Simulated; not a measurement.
zinc blende CdTe, (001) cell, strained to CdSe -1.0% (held in plane at the lattice of CdSe strained by -1 %): strain -7.30 and -7.30 % in plane, +9.06 % along the normal after relaxing.

```yaml
crystal:
  lattice:
    - [4.33784, 0.00000, 0.00000]
    - [0.00000, 4.33784, 0.00000]
    - [0.00000, 0.00000, 7.21691]
  atoms:
    - { symbol: Cd, position: [0.00000, 0.00000, 0.00000] }
    - { symbol: Te, position: [0.50000, 0.00000, 0.25000] }
    - { symbol: Cd, position: [0.50000, 0.50000, 0.50000] }
    - { symbol: Te, position: [0.00000, 0.50000, 0.75000] }
```

Methods: PBE (plane waves to 420 eV, PAW); PBE with spin-orbit coupling (plane waves to 420 eV, PAW); HSE06 (plane waves to 420 eV, PAW); HSE06 with spin-orbit coupling (plane waves to 420 eV, PAW). Geometries and values that name no level are of the first. Values not marked SOC have no spin–orbit coupling. Its k-point mesh 7×7×5, Fermi–Dirac width 0.01 eV. HSE06 ran on meshes of its own (5×5×3, 4×4×3); its edges and gaps are taken over the mesh and over extra points off it, mostly where PBE has its edges.

All levels ran on one geometry.

```
level       mesh  gap (eV)  valence edge over the mean potential (eV)  conduction edge (eV)
---------  -----  --------  -----------------------------------------  --------------------
PBE        7×7×5      0.43                                       0.46                  0.89
HSE06      5×5×3         …                                          …                     …
PBE+SOC    7×7×5      0.16                                       0.74                  0.90
HSE06+SOC  4×4×3         …                                          …                     …
```

Question: Complete the blanks.

Answer: 
- HSE06, gap (eV): 1.27
- HSE06, valence edge over the mean potential (eV): -0.01
- HSE06, conduction edge (eV): 1.26
- HSE06+SOC, gap (eV): 0.97
- HSE06+SOC, valence edge over the mean potential (eV): 0.30
- HSE06+SOC, conduction edge (eV): 1.28
